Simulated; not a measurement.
Electronic density of states of amorphous Hf18O35H, density 9.07 g/cm³, on a 2×2×2 Γ-centred mesh with a Gaussian width of 0.1 eV; energies count from the Fermi level, whose place inside the gap is arbitrary. Cell and mesh are small, so fine structure isn't converged. Level of theory: PBE, scalar-relativistic without spin-orbit coupling (plane waves to 420 eV, PAW). Sampling: a 2×2×2 Γ-centred mesh; Fermi-Dirac width 0.02 eV; collinear spin, started from a total moment of 1 μB (at the end a net moment of 1.0 μB). The usual formal charges leave 3 electrons over, so the level spacing at the Fermi energy parts defect or band states and needn't be the band gap. In the spin-polarised cell the level spacing at the Fermi energy can part levels of unlike spin. The spacing is well above the Fermi-Dirac width but not far above the bands' dispersion over the mesh, so it is a value of this cell and mesh.

A CHGNet melt-quench gave the starting glass, which DFT then relaxed. O atoms were pushed apart under 1.9 Å during the dynamics, to hinder bonds among them. The hot cell started wider than the set density and was brought back towards it in steps. It is the lowest in DFT energy of 2 quenches. It is a model cell: composition and starting density were chosen by hand, and all elements were melted together. No dispersion term was used. Its density started from a set value of 9.07 and ended at 9.07 g/cm³. Cooling (nominally 500 K/ps over its main leg) ran many orders faster than in experiment, which tends to leave more defects and strain. Values belong to this one cell and scatter from quench to quench. The volume was held where the preparation left it, at a PBE pressure of 0.1 GPa. Stress components on the final sampling reach 4.0 GPa. On a 2×2×2 Γ-centred mesh force components of up to 0.23 eV/Å stay, since the relaxation ran on the zone centre alone. Cycles of charging lowered its energy after that relaxation.

(E - EF (eV), states/(eV atom)): (-12.00, 0.00); (-11.90, 0.00); (-11.80, 0.00); (-11.70, 0.00); (-11.60, 0.00); (-11.50, 0.00); (-11.40, 0.00); (-11.30, 0.00); (-11.20, 0.00); (-11.10, 0.00); (-11.00, 0.00); (-10.90, 0.00); (-10.80, 0.00); (-10.70, 0.00); (-10.60, 0.00); (-10.50, 0.00); (-10.40, 0.00); (-10.30, 0.01); (-10.20, 0.09); (-10.10, 0.19); (-10.00, 0.07); (-9.90, 0.00); (-9.80, 0.00); (-9.70, 0.00); (-9.60, 0.00); (-9.50, 0.00); (-9.40, 0.00); (-9.30, 0.00); (-9.20, 0.00); (-9.10, 0.00); (-9.00, 0.00); (-8.90, 0.00); (-8.80, 0.00); (-8.70, 0.07); (-8.60, 0.25); (-8.50, 0.39); (-8.40, 0.53); (-8.30, 0.59); (-8.20, 0.58); (-8.10, 0.65); (-8.00, 0.73); (-7.90, 0.78); (-7.80, 0.77); (-7.70, 0.85); (-7.60, 0.89); (-7.50, 0.86); (-7.40, 0.85); (-7.30, 0.81); (-7.20, 0.81); (-7.10, 0.81); (-7.00, 0.83); (-6.90, 0.87); (-6.80, 0.86); (-6.70, 0.86); (-6.60, 0.86); (-6.50, 0.81); (-6.40, 0.79); (-6.30, 0.88); (-6.20, 0.89); (-6.10, 0.79); (-6.00, 0.73); (-5.90, 0.77); (-5.80, 0.87); (-5.70, 0.93); (-5.60, 0.89); (-5.50, 0.82); (-5.40, 0.84); (-5.30, 0.88); (-5.20, 0.92); (-5.10, 0.96); (-5.00, 1.01); (-4.90, 1.00); (-4.80, 0.96); (-4.70, 0.89); (-4.60, 0.87); (-4.50, 0.91); (-4.40, 0.91); (-4.30, 0.78); (-4.20, 0.64); (-4.10, 0.58); (-4.00, 0.54); (-3.90, 0.41); (-3.80, 0.28); (-3.70, 0.18); (-3.60, 0.19); (-3.50, 0.08); (-3.40, 0.01); (-3.30, 0.00); (-3.20, 0.00); (-3.10, 0.00); (-3.00, 0.00); (-2.90, 0.00); (-2.80, 0.00); (-2.70, 0.00); (-2.60, 0.00); (-2.50, 0.00); (-2.40, 0.00); (-2.30, 0.00); (-2.20, 0.00); (-2.10, 0.00); (-2.00, 0.00); (-1.90, 0.00); (-1.80, 0.00); (-1.70, 0.00); (-1.60, 0.00); (-1.50, 0.00); (-1.40, 0.00); (-1.30, 0.00); (-1.20, 0.00); (-1.10, 0.01); (-1.00, 0.04); (-0.90, 0.08); (-0.80, 0.09); (-0.70, 0.08); (-0.60, 0.05); (-0.50, 0.01); (-0.40, 0.00); (-0.30, 0.03); (-0.20, 0.08); (-0.10, 0.06); (0.00, 0.02); (0.10, 0.06); (0.20, 0.13); (0.30, 0.21); (0.40, 0.26); (0.50, 0.30); (0.60, 0.32); (0.70, 0.30); (0.80, 0.35); (0.90, 0.46); (1.00, 0.49); (1.10, 0.56); (1.20, 0.61); (1.30, 0.61); (1.40, 0.65); (1.50, 0.65); (1.60, 0.65); (1.70, 0.70); (1.80, 0.76); (1.90, 0.84); (2.00, 0.85); (2.10, 0.84); (2.20, 0.80); (2.30, 0.77); (2.40, 0.69); (2.50, 0.66); (2.60, 0.72); (2.70, 0.74); (2.80, 0.68); (2.90, 0.67); (3.00, 0.65); (3.10, 0.67); (3.20, 0.67)

The level spacing at the Fermi energy on this mesh is 0.25 eV; the broadening fills part of it in the curve.
